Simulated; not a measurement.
Starting structure for the (11-21) surface of MgB2 in its 1x1 cell (cut with top plane Mg, bottom plane Mg), outermost plane spacing 0.70 Å in the ideal cut (one of several cuts of this face), with 1 Mg a cell over the bulk's ratio.

```yaml
crystal:
  lattice:
    - [4.67561, 0.00000, 0.00000]
    - [1.63934, 4.37880, 0.00000]
    - [0.00000, 0.00000, 26.00000]
  atoms:
    - { symbol: Mg, position: [0.58013, 0.58013, 0.31025] }
    - { symbol: B, position: [0.70354, 0.03687, 0.33736] }
    - { symbol: B, position: [0.03687, 0.70354, 0.33736] }
    - { symbol: Mg, position: [0.16027, 0.16027, 0.36447] }
    - { symbol: B, position: [0.28367, 0.61700, 0.39157] }
    - { symbol: B, position: [0.61700, 0.28367, 0.39157] }
    - { symbol: Mg, position: [0.74040, 0.74040, 0.41868] }
    - { symbol: B, position: [0.86380, 0.19714, 0.44579] }
    - { symbol: B, position: [0.19714, 0.86380, 0.44579] }
    - { symbol: Mg, position: [0.32054, 0.32054, 0.47289] }
    - { symbol: B, position: [0.44394, 0.77727, 0.50000] }
    - { symbol: B, position: [0.77727, 0.44394, 0.50000] }
    - { symbol: Mg, position: [0.90067, 0.90067, 0.52711] }
    - { symbol: B, position: [0.02407, 0.35741, 0.55421] }
    - { symbol: B, position: [0.35741, 0.02407, 0.55421] }
    - { symbol: Mg, position: [0.48081, 0.48081, 0.58132] }
    - { symbol: B, position: [0.60421, 0.93754, 0.60843] }
    - { symbol: B, position: [0.93754, 0.60421, 0.60843] }
    - { symbol: Mg, position: [0.06094, 0.06094, 0.63553] }
    - { symbol: B, position: [0.18434, 0.51768, 0.66264] }
    - { symbol: B, position: [0.51768, 0.18434, 0.66264] }
    - { symbol: Mg, position: [0.64108, 0.64108, 0.68975] }
```

Computed with PBE (plane waves to 420 eV, PAW).

Model: 22-atom slab, B14Mg8, 9.9 Å thick at the start (thin: gaps and levels are the slab's own), 9x9x1 mesh, Fermi-Dirac 0.1 eV, dipole correction, all atoms relaxed; start symmetry kept, larger cells not searched; no spin, no spin-orbit, no U.

**Question.** Which atoms move most when this structure relaxes, how far, and what energy is gained?

**Answer.** the energy falls by 0.79 eV. Moves over a fifth of the largest (Å, atoms counted from 1):

```
atom     Δx     Δy     Δz
----  -----  -----  -----
B2     0.15  -0.01   0.10
B3     0.04   0.14   0.10
B20   -0.04  -0.14  -0.10
B21   -0.15   0.01  -0.10
Mg4    0.09   0.06  -0.10
Mg19  -0.09  -0.06   0.10
Mg1   -0.04  -0.03   0.04
Mg22   0.04   0.03  -0.04
B5     0.04   0.00   0.01
B6     0.01   0.04   0.01
Mg7    0.01   0.01   0.04
Mg16  -0.01  -0.01  -0.04
B17   -0.01  -0.04  -0.01
B18   -0.04   0.00  -0.01
```

Path of the relaxation:

```json
[
 {"step": "1", "E − E_final (eV)": "0.787", "largest force component (eV/Å)": "1.960"},
 {"step": "2", "E − E_final (eV)": "0.166", "largest force component (eV/Å)": "1.044"},
 {"step": "3", "E − E_final (eV)": "0.036", "largest force component (eV/Å)": "0.766"},
 {"step": "4", "E − E_final (eV)": "0.006", "largest force component (eV/Å)": "0.159"},
 {"step": "5", "E − E_final (eV)": "0.000", "largest force component (eV/Å)": "0.022"},
 {"step": "6", "E − E_final (eV)": "0.000", "largest force component (eV/Å)": "0.008"}
]
```
